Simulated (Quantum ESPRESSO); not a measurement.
Worked example: self-consistent single point of Li3Au (P1, 4 atoms in the cell) in Quantum ESPRESSO.

Level of theory: PBEsol, GBRV 1.5 ultrasoft (PBESOL) pseudopotentials (plane waves; Quantum ESPRESSO).

The change in words: lattice scaled by 0.98. Reference geometry:
```
CELL_PARAMETERS angstrom
     -2.02605     2.02605     3.80107
      2.02605    -2.02605     3.80107
      2.02605     2.02605    -3.80107
ATOMIC_POSITIONS crystal
  Li 0.74565 0.25446 0.48761
  Li 0.25162 0.74333 0.51199
  Li 0.51140 0.48653 0.99109
  Au 0.99133 0.01568 0.00931
```

Reference input (self-consistent single point, DFT, PBEsol, plane waves, GBRV 1.5 ultrasoft (PBESOL) pseudopotentials): ecutwfc = 40 Ry; ecutrho = 320 Ry; occupations = smearing; smearing = gaussian; degauss = 0.0073499 Ry; potentials = {Li: li_pbesol_v1.4.uspp.F.UPF, Au: au_pbesol_v1.uspp.F.UPF}; K_POINTS = automatic 7 7 8 0 0 0; conv_thr = 1e-10 Ry; mixing_beta = 0.4. This run's input differs from it in these lines:

```diff
@@ -26,5 +26,5 @@
 CELL_PARAMETERS angstrom
-  -2.0260500000     2.0260500000     3.8010700000
-   2.0260500000    -2.0260500000     3.8010700000
-   2.0260500000     2.0260500000    -3.8010700000
+  -1.9855290000     1.9855290000     3.7250490000
+   1.9855290000    -1.9855290000     3.7250490000
+   1.9855290000     1.9855290000    -3.7250490000
 ATOMIC_POSITIONS crystal
```

The program printed (abridged):

```
     Self-consistent Calculation

     iteration #  1     ecut=    40.00 Ry     beta= 0.40

     total energy              =    -155.97645646 Ry
     estimated scf accuracy    <       4.94953434 Ry

     iteration #  2     ecut=    40.00 Ry     beta= 0.40

     total energy              =    -157.91407611 Ry
     estimated scf accuracy    <       1.35012624 Ry

     iteration #  3     ecut=    40.00 Ry     beta= 0.40

     total energy              =    -157.88466173 Ry
     estimated scf accuracy    <       0.22148836 Ry

   [... 9 blocks of this kind left out ...]

     iteration # 13     ecut=    40.00 Ry     beta= 0.40

     total energy              =    -157.96392506 Ry
     estimated scf accuracy    <          1.3E-10 Ry

     iteration # 14     ecut=    40.00 Ry     beta= 0.40
     End of self-consistent calculation

     Number of k-points >= 100: set verbosity='high' to print the bands.

     the Fermi energy is     5.9966 ev

!    total energy              =    -157.96392506 Ry
     estimated scf accuracy    <          1.9E-11 Ry
     smearing contrib. (-TS)   =      -0.00043517 Ry
     internal energy E=F+TS    =    -157.96348990 Ry

     convergence has been achieved in  14 iterations

     Forces acting on atoms (cartesian axes, Ry/au):

     atom    1 type  1   force =     0.00291468    0.00659917   -0.00436796
     atom    2 type  1   force =     0.00067492   -0.00692044    0.00733228
     atom    3 type  1   force =     0.00746470   -0.00409891   -0.00319982
     atom    4 type  2   force =    -0.01105429    0.00442018    0.00023550

     Total force =     0.019945     Total SCF correction =     0.000001

          total   stress  (Ry/bohr**3)                   (kbar)     P=       11.04
   0.00009005  -0.00000772   0.00000004           13.25       -1.14        0.01
  -0.00000772   0.00009077  -0.00000640           -1.14       13.35       -0.94
   0.00000004  -0.00000640   0.00004436            0.01       -0.94        6.53

   JOB DONE.
```

The run converged in 14 iterations. Against the reference run the free energy is nearly the same (within 1 meV/atom), the pressure goes from -1.11 to 1.10 GPa and the largest force goes from 0.233 to 0.306 eV/Å. The full log also holds: “c_bands:  1 eigenvalues not converged”.

The starting cell comes from a database of computed structures (which also holds hypothetical and non-ambient phases and stackings), without a prior relaxation at this level. Its atoms were displaced at random from the sites of space group no. 139. For this run, on top of that: lattice scaled by 0.98. Spin-orbit coupling is off.

Cost on one core of a shared machine: roughly 6 min.
